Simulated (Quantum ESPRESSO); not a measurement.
**A series of runs on a (001) slab of PbTe (cut from a parent of space group no. 225; 8 atoms in the cell)**

```yaml
crystal:
  lattice:
    - [4.68119, 0.00000, 0.00000]
    - [-4.68119, 4.68119, 0.00000]
    - [0.00000, 0.00000, 19.69000]
  atoms:
    - { symbol: Pb, position: [0.00000, 0.00000, 0.41798] }
    - { symbol: Pb, position: [0.00000, 0.50000, 0.25394] }
    - { symbol: Pb, position: [0.00000, 0.00000, 0.74606] }
    - { symbol: Pb, position: [0.00000, 0.50000, 0.58202] }
    - { symbol: Te, position: [0.00000, 0.50000, 0.41798] }
    - { symbol: Te, position: [0.00000, 0.00000, 0.25394] }
    - { symbol: Te, position: [0.00000, 0.50000, 0.74606] }
    - { symbol: Te, position: [0.00000, 0.00000, 0.58202] }
```

Base run A: PBEsol, GBRV 1.5 ultrasoft (PBESOL) pseudopotentials in Quantum ESPRESSO 7.5, self-consistent single point.

Its settings: ecutwfc = 40 Ry; ecutrho = 200 Ry; occupations = smearing; smearing = marzari-vanderbilt; degauss = 0.0036749 Ry; mixing_mode = local-TF; potentials = {Pb: pb_pbesol_v1.uspp.F.UPF, Te: te_pbesol_v1.uspp.F.UPF}; K_POINTS = automatic 8 8 1 0 0 0; conv_thr = 1e-11 Ry; mixing_beta = 0.4.

The starting cell has typed, rounded lattice constants, without a prior relaxation at this level. The slab is cut from that crystal, and its faces are unrelaxed. Its lattice was rescaled in the plane by a random factor within 2.5 % of one. Spin-orbit coupling is off. Spin polarisation is off, though cut faces can carry moments; a gap of a slab can lie between surface states.

ΔF is the free energy per atom less that of run A. A dash stands where there is no value to compare (another energy zero or no entropy term, no result, no spin, no clean gap, or a mesh too coarse for one). 

Runs:
- B: smearing: marzari-vanderbilt → gaussian; degauss: 0.0036749 Ry → 0.02205 Ry
- C: smearing: marzari-vanderbilt → fermi-dirac; degauss: 0.0036749 Ry → 0.02205 Ry
- D: degauss: 0.0036749 Ry → 0.02205 Ry
- E: occupations: smearing → fixed; smearing: marzari-vanderbilt → default; degauss: 0.0036749 Ry → default; nbnd: default → 44

| run | ΔF (meV/atom) | largest force (eV/Å) | gap on the mesh (eV) |
|---|---|---|---|
| A | 0.00 | 0.560 | 1.137 |
| B | -0.01 | 0.559 | 1.137 |
| C | -19.2 | 0.512 | – |
| D | 2.6 | 0.560 | 1.136 |
| E | 0.00 | 0.559 | 1.137 |

Run D against A: The free energy goes up by 2.6 meV/atom, which is a numerical artefact: with this wide Marzari-Vanderbilt smearing, the code warned of an integrated charge of 80.006 electrons instead of 80, and surplus charge shifts the energy. The largest force stays at 0.560 eV/Å and the gap on the mesh hardly changes (1.137 to 1.136 eV).

Run C against A: The free energy goes down by 19.2 meV/atom and the largest force goes from 0.560 to 0.512 eV/Å.

Run B against A: The free energy hardly moves (within 1 meV/atom), the largest force hardly changes (0.560 to 0.559 eV/Å) and the gap on the mesh stays at 1.137 eV.
